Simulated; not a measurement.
Consider Al vacancy in ScAl3 (Pm-3m), neutral cell. All values below come from PBE, PAW (plane waves to 420 eV).

Cell of 32 host sites held at the relaxed PBE lattice; a 2×2×2 k-point mesh shifted by half a step; Fermi-Dirac width 0.10 eV, spin-restricted; finite-size errors left in. Static, classical nuclei. Forms of the defect that were not tried may lie lower.

Barriers: single points on a 4×4×4 k-point mesh shifted by half a step at the bands' geometries (they differ from the bands' own by up to 0.09 eV, and are uncertain by about as much).

The step: one Al atom jumps into the vacancy from a nearby Al site. Atoms about the jump, Cartesian Å from the middle of the jump, before and after:

| atom | x0 | y0 | z0 | x1 | y1 | z1 |
|---|---|---|---|---|---|---|
| Al1 | 1.01 | -1.01 | 0.00 | -1.01 | 1.01 | 0.00 |
| Al2 | -1.03 | -1.01 | 2.04 | -1.01 | -1.03 | 2.04 |
| Al3 | -1.03 | -1.01 | -2.04 | -1.01 | -1.03 | -2.04 |
| Sc4 | 1.04 | 1.03 | 2.07 | 1.03 | 1.04 | 2.07 |
| Sc5 | 1.04 | 1.03 | -2.07 | 1.03 | 1.04 | -2.07 |
| Al6 | -3.07 | -1.01 | 0.00 | -3.08 | -1.03 | 0.00 |
| Al7 | -1.03 | -3.08 | 0.00 | -1.01 | -3.07 | 0.00 |
| Al8 | 1.01 | 3.06 | 0.00 | 1.03 | 3.08 | 0.00 |
| Al9 | 3.07 | 1.03 | 0.00 | 3.06 | 1.01 | 0.00 |
| Sc10 | -3.10 | 1.03 | 2.07 | -3.08 | 1.02 | 2.05 |
| Sc11 | -3.10 | 1.03 | -2.07 | -3.08 | 1.02 | -2.05 |
| Sc12 | 1.02 | -3.08 | 2.05 | 1.03 | -3.10 | 2.07 |
| Sc13 | 1.02 | -3.08 | -2.05 | 1.03 | -3.10 | -2.07 |
| Al14 | -1.03 | 3.06 | 2.04 | -1.03 | 3.08 | 2.05 |
| Al15 | -1.03 | 3.06 | -2.04 | -1.03 | 3.08 | -2.05 |
| Al16 | 3.08 | -1.03 | 2.05 | 3.06 | -1.03 | 2.04 |
| Al17 | 3.08 | -1.03 | -2.05 | 3.06 | -1.03 | -2.03 |

Task: Predict the transition state.

Result: 
| atom | x | y | z |
|---|---|---|---|
| Al1 | -0.18 | -0.19 | -0.01 |
| Al2 | -1.04 | -1.06 | 2.25 |
| Al3 | -1.04 | -1.06 | -2.28 |
| Sc4 | 1.07 | 1.05 | 2.13 |
| Sc5 | 1.07 | 1.05 | -2.16 |
| Al6 | -3.05 | -1.05 | -0.01 |
| Al7 | -1.03 | -3.06 | -0.01 |
| Al8 | 1.00 | 3.04 | -0.01 |
| Al9 | 3.06 | 0.99 | -0.01 |
| Sc10 | -3.06 | 1.01 | 2.02 |
| Sc11 | -3.06 | 1.01 | -2.04 |
| Sc12 | 1.03 | -3.07 | 2.02 |
| Sc13 | 1.03 | -3.07 | -2.04 |
| Al14 | -1.02 | 3.06 | 1.99 |
| Al15 | -1.02 | 3.06 | -2.02 |
| Al16 | 3.08 | -1.03 | 1.99 |
| Al17 | 3.08 | -1.03 | -2.02 |
It lies 0.86 eV above the start and 0.86 eV above the end. The saddle point's order was not checked, and it lies on a symmetry element of the cell, where a band can be held.
